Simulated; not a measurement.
Convergence study of the k-point mesh at a smearing width of 0.3 eV for CoGa (P4mm, 2 atoms in the cell)

```
CELL_PARAMETERS angstrom
      2.88864     0.00000     0.00000
      0.00000     2.88864     0.00000
      0.00000     0.00000     2.88864
ATOMIC_POSITIONS crystal
  Ga 0.50000 0.50000 0.51731
  Co 0.00000 0.00000 0.00000
```

Level of theory: PBE (plane waves, PAW).

Base settings: basis.ecutwfc = 420 eV; kpoints.mp_grid.grid = 11 11 11; hamiltonian.xc = pbe; hamiltonian.pseudopotentials = {kind: paw} (the program's default PAW files); scf.occupations.method = gaussian; scf.occupations.width = 0.1 eV.

In this ladder: scf.occupations.width = 0.3 eV.

Only quantities that move along the ladder and can be compared are tabulated.

The count of work is k-points × plane waves × bands × iterations; it is no time. 

The starting cell has typed, rounded lattice constants, without a prior relaxation at this level. Its lattice was rescaled by up to half a per cent. One atom was moved a little off its site on purpose. Spin polarisation is off. The program's pressure includes its estimate of the finite-basis (Pulay) stress.

Steps (kpoints.mp_grid.grid): 4 4 4; 5 5 5; 6 6 6; 7 7 7; 9 9 9; 10 10 10; 12 12 12; 15 15 15; 22 22 22; 27 27 27.

Task: What is the coarsest kpoints.mp_grid.grid that holds the pressure within 0.5 GPa of the last step, with all finer ones?

Result: 5 5 5, at 0.012 of the last step's count of work; the step before is off by 0.78 GPa.

Task: What is the coarsest kpoints.mp_grid.grid that holds the free energy within 2 meV/atom of the last step, with all finer ones?

Result: 7 7 7, at 0.027 of the last step's count of work; the step before is off by 3.5 meV/atom.

```tsv
kpoints.mp_grid.grid	free energy less the last step's (meV/atom)	pressure (GPa)	count of work / last
4 4 4	26.62	-0.07	0.012
5 5 5	-6.13	-1.15	0.012
6 6 6	-3.51	-0.96	0.027
7 7 7	1.76	-0.80	0.027
9 9 9	0.33	-0.83	0.051
10 10 10	0.32	-0.84	0.086
12 12 12	-0.19	-0.86	0.13
15 15 15	0.02	-0.84	0.20
22 22 22	0.00	-0.84	0.64
27 27 27	0.00	-0.84	1.0
```

Keys are those of the program.
